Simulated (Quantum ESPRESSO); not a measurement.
The steps of a band-structure calculation for BaBrF (P4/nmm, 6 atoms in the cell) with Quantum ESPRESSO.

Method of the run: LDA (PZ), GBRV 1.5 ultrasoft (LDA) pseudopotentials (plane waves; Quantum ESPRESSO 7.5).

Step 1 (scf):

```fortran
&control
  calculation = 'scf'
  prefix = 'babrf'
  outdir = './work'
  pseudo_dir = './'
  tprnfor = .true.
  tstress = .true.
/
&system
  ibrav = 0
  celldm(1) = 8.518885370
  nat = 6
  ntyp = 3
  ecutwfc = 40
  ecutrho = 200
  occupations = 'smearing'
  smearing = 'mp'
  degauss = 0.0073499
/
&electrons
  conv_thr = 1e-10
  mixing_beta = 0.7
/
ATOMIC_SPECIES
Ba   137.3270  ba_lda_v1.uspp.F.UPF
Br    79.9040  br_lda_v1.4.uspp.F.UPF
F     18.9984  f_lda_v1.4.uspp.F.UPF
ATOMIC_POSITIONS bohr
Ba    4.259442685    0.000000000    2.687143495
Ba    0.000000000    4.259442685   11.374308598
Br    4.259442685    0.000000000    9.135725425
Br    0.000000000    4.259442685    4.925726668
F     0.000000000    0.000000000    0.000000000
F     4.259442685    4.259442685    0.000000000
K_POINTS automatic
4 4 2  0 0 0
CELL_PARAMETERS alat
   1.000000000     0.000000000     0.000000000
   0.000000000     1.000000000     0.000000000
   0.000000000     0.000000000     1.650621118
```

Step 2 (bands):

```fortran
&control
  calculation = 'bands'
  prefix = 'babrf'
  outdir = './work'
  pseudo_dir = './'
  verbosity = 'high'
/
&system
  ibrav = 0
  celldm(1) = 8.518885370
  nat = 6
  ntyp = 3
  ecutwfc = 40
  ecutrho = 200
  occupations = 'smearing'
  smearing = 'mp'
  degauss = 0.0073499
  nbnd = 33
/
&electrons
  conv_thr = 1e-10
  startingwfc = 'random'
  diago_thr_init = 1.0d-6
  diagonalization = 'cg'
/
ATOMIC_SPECIES
Ba   137.3270  ba_lda_v1.uspp.F.UPF
Br    79.9040  br_lda_v1.4.uspp.F.UPF
F     18.9984  f_lda_v1.4.uspp.F.UPF
ATOMIC_POSITIONS bohr
Ba    4.259442685    0.000000000    2.687143495
Ba    0.000000000    4.259442685   11.374308598
Br    4.259442685    0.000000000    9.135725425
Br    0.000000000    4.259442685    4.925726668
F     0.000000000    0.000000000    0.000000000
F     4.259442685    4.259442685    0.000000000
K_POINTS crystal_b
12
  0.00000000   0.00000000   0.00000000   7  ! G
  0.00000000   0.50000000   0.00000000   7  ! X
  0.50000000   0.50000000   0.00000000  10  ! M
  0.00000000   0.00000000   0.00000000   4  ! G
  0.00000000   0.00000000   0.50000000   7  ! Z
  0.00000000   0.50000000   0.50000000   7  ! R
  0.50000000   0.50000000   0.50000000  10  ! A
  0.00000000   0.00000000   0.50000000   1  ! Z
  0.00000000   0.50000000   0.00000000   4  ! X
  0.00000000   0.50000000   0.50000000   1  ! R
  0.50000000   0.50000000   0.00000000   4  ! M
  0.50000000   0.50000000   0.50000000   1  ! A
CELL_PARAMETERS alat
   1.000000000     0.000000000     0.000000000
   0.000000000     1.000000000     0.000000000
   0.000000000     0.000000000     1.650621118
```

Step 3 (bands.x):

```fortran
&bands
  prefix = 'babrf'
  outdir = './work'
  filband = 'bands.dat'
  lsym = .false.
/
```

Output of bands (abridged):

```
     Atomic positions and unit cell read from directory:
     ./work/babrf.save/

     Message from routine setup:
     using ibrav=0 with symmetry is DISCOURAGED, use correct ibrav instead
     G-vector sticks info
     --------------------
     sticks:   dense  smooth     PW     G-vecs:    dense   smooth      PW
     Sum        1153     933    277                48687    34861    5651

     bravais-lattice index     =            0
   [... lines left out ...]
     unit-cell volume          =    1020.4594 (a.u.)^3
   [... lines left out ...]
        k(    3) = (   0.0000000   0.1428571   0.0000000), wk =   0.0317460
   [... 60 lines left out ...]

     Dense  grid:    48687 G-vectors     FFT dimensions: (  40,  40,  64)

     Smooth grid:    34861 G-vectors     FFT dimensions: (  36,  36,  60)

     The potential is recalculated from file :
     ./work/babrf.save/charge-density

     negative rho (up, down):  1.836E-01 0.000E+00

     Band Structure Calculation
     CG style diagonalization

     ethr =  1.00E-06,  avg # of iterations = 26.9

     End of band structure calculation

          k = 0.0000 0.0000 0.0000 (  4373 PWs)   bands (ev):

   -20.4574 -20.2907 -16.0684 -16.0457  -8.2290  -7.8591  -5.6862  -5.6861
    -5.3949  -5.3921  -5.3921  -5.2602   1.4942   1.6231   1.6982   1.6982
     2.1918   2.1918   3.3656   3.8128   3.8128   4.5739   4.6288   4.6288
     9.2515   9.6454  10.5338  10.8534  10.9520  11.6497  11.9711  12.3171
    12.5723

          k = 0.0000 0.0714 0.0000 (  4371 PWs)   bands (ev):

   -20.4533 -20.2906 -16.0716 -16.0497  -8.2275  -7.8699  -5.6802  -5.6717
    -5.3989  -5.3932  -5.3878  -5.2707   1.5008   1.6284   1.7028   1.7030
     2.1802   2.1984   3.3870   3.7901   3.8083   4.5591   4.5698   4.6023
     9.3396   9.7620  10.5418  10.8963  11.0086  11.5802  11.8387  11.9899
    12.7485

   [... 61 blocks of this kind left out ...]
```

Output of bands.x (abridged):

```
     Reading xml data from directory:

     ./work/babrf.save/

     G-vector sticks info
     --------------------
     sticks:   dense  smooth     PW     G-vecs:    dense   smooth      PW
     Sum        1153     933    277                48687    34861    5651

     negative rho (up, down):  1.836E-01 0.000E+00
     Reading collected, re-writing distributed wavefunctions
     high-symmetry point:  0.0000 0.0000 0.0000   x coordinate   0.0000
     high-symmetry point:  0.0000 0.5000 0.0000   x coordinate   0.5000
     high-symmetry point:  0.5000 0.5000 0.0000   x coordinate   1.0000
     high-symmetry point:  0.0000 0.0000 0.0000   x coordinate   1.7071
     high-symmetry point:  0.0000 0.0000 0.3029   x coordinate   2.0100
     high-symmetry point:  0.0000 0.5000 0.3029   x coordinate   2.5100
     high-symmetry point:  0.5000 0.5000 0.3029   x coordinate   3.0100
     high-symmetry point:  0.0000 0.0000 0.3029   x coordinate   3.7171
     high-symmetry point:  0.0000 0.5000 0.0000   x coordinate   3.7171
     high-symmetry point:  0.0000 0.5000 0.3029   x coordinate   4.0200
     high-symmetry point:  0.5000 0.5000 0.0000   x coordinate   4.0200
     high-symmetry point:  0.5000 0.5000 0.3029   x coordinate   4.3230

     Plottable bands (eV) written to file bands.dat.gnu
     Bands written to file bands.dat

   JOB DONE.
```

The gap along the path is 4.62 eV.

The starting cell comes from a database of published, mostly measured structures (it also holds non-ambient and calculated ones), without a prior relaxation at this level.
